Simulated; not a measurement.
# A computed series for Li2Se: response to strain

Base system: Li2Se in the anti-fluorite structure (space group Fm-3m, No. 225).

```yaml
crystal:
  lattice:
    - [0.00000, 3.00315, 3.00315]
    - [3.00315, 0.00000, 3.00315]
    - [3.00315, 3.00315, 0.00000]
  atoms:
    - { symbol: Li, position: [0.25000, 0.25000, 0.25000] }
    - { symbol: Li, position: [0.75000, 0.75000, 0.75000] }
    - { symbol: Se, position: [0.00000, 0.00000, 0.00000] }
```

Cartesian axes are those of the cell as printed.

Strains are applied to the cell and any free atomic positions relax; under biaxial strain the out-of-plane vector relaxes too.

Calculations: PBE (PAW, no spin-orbit coupling).

```json
[
 {"biaxial strain, plane normal [001], relaxed out of plane (%)": "-3", "out-of-plane strain (%)": "1.62"},
 {"biaxial strain, plane normal [001], relaxed out of plane (%)": "-2.5", "out-of-plane strain (%)": "1.34"},
 {"biaxial strain, plane normal [001], relaxed out of plane (%)": "-2", "out-of-plane strain (%)": "1.07"},
 {"biaxial strain, plane normal [001], relaxed out of plane (%)": "-1.5", "out-of-plane strain (%)": "0.79"},
 {"biaxial strain, plane normal [001], relaxed out of plane (%)": "-1", "out-of-plane strain (%)": "?"},
 {"biaxial strain, plane normal [001], relaxed out of plane (%)": "-0.5", "out-of-plane strain (%)": "0.25"},
 {"biaxial strain, plane normal [001], relaxed out of plane (%)": "0", "out-of-plane strain (%)": "0.00"}
]
```

Task: Fit ε⊥ = −νε + γε² (strains in %) to the rows shown and predict the withheld row.

Result: Least squares on the printed values gives ν = 0.51 (the biaxial Poisson response) and γ = 0.009 (largest residual 0.01 %); this predicts 0.52 %, and the run gives 0.53 %, in agreement.

Whether these cells are dynamically stable was not tested.
